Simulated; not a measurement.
zinc blende MgTe, (001) cell, strained to GaSb (MgTe held in this type, which need not be the stable form; held in plane at the lattice of GaSb): strain -4.42 and -4.42 % in plane, +5.42 % along the normal after relaxing.

```
CELL_PARAMETERS angstrom
      4.39963     0.00000     0.00000
      0.00000     4.39963     0.00000
      0.00000     0.00000     6.86258
ATOMIC_POSITIONS crystal
  Mg 0.00000 0.00000 0.00000
  Te 0.50000 0.00000 0.25000
  Mg 0.50000 0.50000 0.50000
  Te 0.00000 0.50000 0.75000
```

Values marked by level come from PBE (plane waves to 420 eV, PAW); HSE06 (plane waves to 420 eV, PAW). Geometries and values that name no level are of the first. Spin–orbit coupling is left out; with elements this heavy it can move edges by tenths of an eV. Its k-point mesh 7×7×5, Fermi–Dirac width 0.01 eV. HSE06 ran on meshes of its own (5×5×3); its edges and gaps are taken over the mesh and over extra points off it, mostly where PBE has its edges.

All levels ran on one geometry.

```tsv
level	mesh	gap (eV)	valence edge over the mean potential (eV)	conduction edge (eV)
PBE	7×7×5	2.32	-0.12	2.20
HSE06	5×5×3	(withheld)	(withheld)	(withheld)
```

Task: Fill in the missing entries.

Result: 
- HSE06, gap (eV): 3.17
- HSE06, valence edge over the mean potential (eV): -0.65
- HSE06, conduction edge (eV): 2.52
